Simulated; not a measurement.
Base system: HfO$_{2}$ in the fluorite structure (space group Fm-3m, No. 225; a = 5.0981 Å). Axes: x, y, z lie along the cube axes.

(Cell as relaxed with PBE.)

Levels (PAW, earlier PAW set): PBE (420 eV, scalar-relativistic without spin-orbit coupling); r2SCAN (500 eV, without spin-orbit coupling).

Each level relaxes its own structure.

| base | PBE | r2SCAN |
|---|---|---|
| volume per atom | 11.04 Å³ | 10.79 Å³ |
| lattice parameter a | 9.634 bohr | 9.560 bohr |
| band gap | 3.75 eV | 4.30 eV |

Perturbation: a pure shear with ε_yz = ε_zy = -0.0362, atoms relaxed at fixed cell.

| quantity | PBE | r2SCAN |
|---|---|---|
| band gap | 3.75 eV | 4.31 eV |
| energy relative to the base (free energy F) | +12 meV/atom | +13 meV/atom |
| shortest interatomic distance | 4.101 bohr | 4.069 bohr |
| pressure (mean of the normal stresses, compression positive) | 0.72 GPa | 0.78 GPa |
| shift of the gap caused by the change | +0.01 eV | +0.01 eV |

PBE's band gap lies 0.56 eV below r2SCAN's; PBE's energy relative to the base lies 1.4 meV/atom below r2SCAN's; PBE's shortest interatomic distance lies 0.0312 bohr above r2SCAN's (0.8 %); PBE's pressure lies 0.06 GPa below r2SCAN's; the two agree on the shift of the gap caused by the change. Neither level is exact; r2SCAN is the comparison here, not a measurement.

Spin-orbit coupling, missing from the scalar runs, can matter with Hf. The cells carry an imposed strain or load. Whether these cells are dynamically stable was not tested. This is not the structure that HfO2 has at room temperature and ambient pressure.
